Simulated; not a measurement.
DyPt₂ (Fd-3m, No. 227)

These are PBEsol (plane waves, PAW) values and carry that method's errors.

Run with plane-wave cutoff 500 eV, 12×12×12 k mesh, Fermi–Dirac smearing 0.1 eV, spin-polarised start, scalar-relativistic PAW data made under PBE.

Cell (relaxed at this level):

```yaml
crystal:
  lattice:
    - [0.00000, 3.79745, 3.79745]
    - [3.79745, 0.00000, 3.79745]
    - [3.79745, 3.79745, 0.00000]
  atoms:
    - { symbol: Dy, position: [0.75000, 0.75000, 0.75000] }
    - { symbol: Dy, position: [0.50000, 0.50000, 0.50000] }
    - { symbol: Pt, position: [0.12500, 0.62500, 0.12500] }
    - { symbol: Pt, position: [0.12500, 0.12500, 0.12500] }
    - { symbol: Pt, position: [0.62500, 0.12500, 0.12500] }
    - { symbol: Pt, position: [0.12500, 0.12500, 0.62500] }
```

magnetic moment (largest site, within a sphere): 4.69 μB
band gap: zero (no gap)

Note: the magnetic order was assumed, not searched for or taken from measurement; the 4f shell is treated without U or exact exchange, so its levels and filling can be wrong.

Moments are spin moments.

Spin–orbit coupling is not included.

Computed values are for the static lattice.

Computing time: around 14 core-minutes (rough).
